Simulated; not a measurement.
Cost and result by functional for the adsorption energy of CO on the 1x1 (111) surface of rock-salt TiN (cut with top plane N), one in a 2x2 cell, started at the site 'hollow N-N-N-Ti-Ti-Ti over N at depth 2.3 Å', in the program (plane waves, PAW). Single points on the PBE structure, on one kind of machine; costs are rough ratios of the slab run's core time (references not counted) to the cheapest single point. r2SCAN's cost holds its higher cutoff (500 against 420 eV). Differences are taken against r2SCAN for comparison alone: no measured value is at hand, so the table doesn't rank accuracy.

Host crystal: rock-salt TiN, a metal or without a clear band gap (PBE).

Set-up: 30 atoms, 6.9 Å thick at the start under the adsorbate (thin: gaps and levels are the slab's own); mesh 5x5x1; 0.1 eV smearing; dipole correction on; 12 atoms held, the rest relaxed; symmetry of the start imposed; no spin, no spin-orbit, no U, no dispersion correction. At the end no host atom lies within bonding distance. In PBE it is, or lies within 0.03 eV of, the lowest of the starts that converged. These notes are the PBE run's. Adsorption energies are against CO(g). A negative adsorption energy means that the adsorbate is more stable on the surface than in its reference.

| functional | relative cost | adsorption energy (eV) | less r2SCAN (eV) |
|---|---|---|---|
| RPBE | 1 | 0.00 | 0.01 |
| r2SCAN | 2 | -0.01 | 0.00 |
| PBE (the relaxed run's value) | – | -0.01 | 0.00 |

The values span 0.01 eV, while the single points' costs differ by a factor of roughly 2. Differences are of unrounded values.

The program is an electronic-structure code.
